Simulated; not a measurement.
Results of PBE (PAW) for L1₀ (CuAu-type) TiAl.

Settings: plane-wave cutoff 520 eV, 22×22×16 k mesh (along the axes of the cell as run), Fermi–Dirac smearing of width 0.038 eV, no spin polarisation, scalar-relativistic PAW data made under PBE.

Computed at the level's own relaxed cell.

Elastic tensor (GPa, Voigt notation, ions relaxed; axes of the primitive tetragonal cell, whose a and b run along the base diagonals of the face-centred tetragonal cell):

```
  193.9    64.6    83.5     0.0     0.0     0.0
   64.6   193.9    83.5     0.0     0.0     0.0
   83.5    83.5   171.2     0.0     0.0     0.0
    0.0     0.0     0.0   111.8     0.0     0.0
    0.0     0.0     0.0     0.0   111.8     0.0
    0.0     0.0     0.0     0.0     0.0    43.6
```

### Question
Work out the Voigt, Reuss and Hill averages of the bulk and shear moduli, Young's modulus and Poisson's ratio from the printed constants.

### Answer
K_V = [C11 + C22 + C33 + 2(C12 + C13 + C23)]/9 = [559.0 + 2 × 231.6]/9 = 113.6 GPa. G_V = [559.0 − 231.6 + 3 × 267.2]/15 = 75.3 GPa. From the compliances S = C⁻¹, K_R = 113.6 and G_R = 63.5 GPa. Hill means: K = 113.6, G = 69.4 GPa. E = 9KG/(3K + G) = 173 GPa, ν = (3K − 2G)/(6K + 2G) = 0.25, K/G = 1.64.

Measured, for comparison: elastic constant C44 109 GPa, elastic constant C33 183 GPa (0 K, extrapolated to 0 K, Ti-56 at.% Al crystal; axes of the face-centred tetragonal cell; as tabulated in Qi et al. (2023), arXiv:2305.11825). These two constants are the same in both sets of axes, so they compare directly with the tensor above; C11, C12 and C66 would first have to be rotated.

Static lattice: no zero-point or thermal effects.

The program is a first-principles code.
